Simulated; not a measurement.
```
CELL_PARAMETERS angstrom
     17.50000     0.00000     0.00000
      0.00000    20.00000     0.00000
      0.00000     0.00000     3.88317
ATOMIC_POSITIONS crystal
  Si 0.39070 0.46653 0.00000
  Si 0.39070 0.53347 0.50000
  Si 0.50000 0.33073 0.50000
  Si 0.50000 0.39755 0.00000
  Si 0.50000 0.60245 0.50000
  Si 0.50000 0.66927 0.00000
  Si 0.60930 0.46653 0.00000
  Si 0.60930 0.53347 0.50000
  H  0.32088 0.42269 0.00000
  H  0.32088 0.57731 0.50000
  H  0.43079 0.28649 0.50000
  H  0.56921 0.28649 0.50000
  H  0.43079 0.71351 0.00000
  H  0.56921 0.71351 0.00000
  H  0.67912 0.42269 0.00000
  H  0.67912 0.57731 0.50000
```

Levels: PBE (plane waves to 420 eV, PAW); r2SCAN (plane waves to 500 eV, PAW); the program with HSE06. Unmarked values and the geometry are of the first. Mesh 1×1×8. No spin polarisation. Isolated but for its images some 11 Å away. A model structure. It keeps the symmetry and period of its start, so it need not be a minimum against all distortions. HSE06 ran on a 1×1×5 mesh and at PBE's edge points. Buckling under compression is shut out by symmetry and the short period.

Say what this body is, and give its properties.

H-capped Si nanowire along [110], 8 atoms a period besides the caps. An idealised model, cut from the bulk lattice.
largest distance between nuclei across the axis: 8.88 Å
energy over the bulk Si and H2 molecule: +73 meV per atom other than the caps
PBE gap: 2.02 eV, direct at Γ
electron mass along the axis (PBE): 0.13 mₑ
hole mass along the axis (PBE): 0.15 mₑ
valence and conduction edges under the vacuum level (PBE): 5.26 and 3.25 eV
r2SCAN gap at this geometry: 2.26 eV
HSE06 gap at this geometry: 2.73 eV
axial stiffness dF/dε: 72 nN
